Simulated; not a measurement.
This input is the reference run, InPd3 in the Cu3Au type structure (space group Pm-3m, No. 221; a cell from a computed database, its experimental status unchecked), computed with Kohn–Sham DFT with the PBEsol functional, run with PAW and 420 eV plane waves, no spin-orbit coupling:

Input:
```yaml
crystal:
  lattice:
    - [3.9698827009, 0, 0]
    - [0, 3.9698827009, 0]
    - [0, 0, 3.9698827009]
  atoms:
    - { symbol: In, position: [0, 0, 0] }
    - { symbol: Pd, position: [0.5, 0.5, 0] }
    - { symbol: Pd, position: [0.5, 0, 0.5] }
    - { symbol: Pd, position: [0, 0.5, 0.5] }
basis: { ecutwfc: 420, ecutrho_ratio: 4, xc_grid: 2, fft_grid_basis: typed }
kpoints: { mp_grid: { grid: [12, 12, 12] } }
hamiltonian:
  xc: pbesol
  dispersion: none
  pseudopotentials: { kind: paw }
scf: { occupations: { method: fermi_dirac, width: 0.05 }, convergence: { dr2_threshold: 0.0000000004 } }
output: { forces: true, stress: true }
```

Problem. Write the input for this change: the cell is compressed by 3.57 % along y with no lateral relaxation, atoms relaxed at fixed cell.

Solution. 
Input:
```yaml
crystal:
  lattice:
    - [3.9698827009, 0, 0]
    - [0, 3.8281578885, 0]
    - [0, 0, 3.9698827009]
  atoms:
    - { symbol: In, position: [0, 0, 0] }
    - { symbol: Pd, position: [0.5, 0.5, 0] }
    - { symbol: Pd, position: [0.5, 0, 0.5] }
    - { symbol: Pd, position: [0, 0.5, 0.5] }
basis: { ecutwfc: 420, ecutrho_ratio: 4, xc_grid: 2, fft_grid_basis: typed }
kpoints: { mp_grid: { grid: [12, 12, 12] } }
hamiltonian:
  xc: pbesol
  dispersion: none
  pseudopotentials: { kind: paw }
scf: { occupations: { method: fermi_dirac, width: 0.05 }, convergence: { dr2_threshold: 0.0000000004 } }
relax: { f_tol: 0.005, max_steps: 50 }
output: { forces: true, stress: true }
checkpoint: { write: state.ck, write_every: 1000 }
```
This is the input that was run.

The cells carry an imposed strain or load. No phonon test of stability was made. The base started in P4/mmm and relaxed to Pm-3m at this level. All final runs are without spin polarisation.
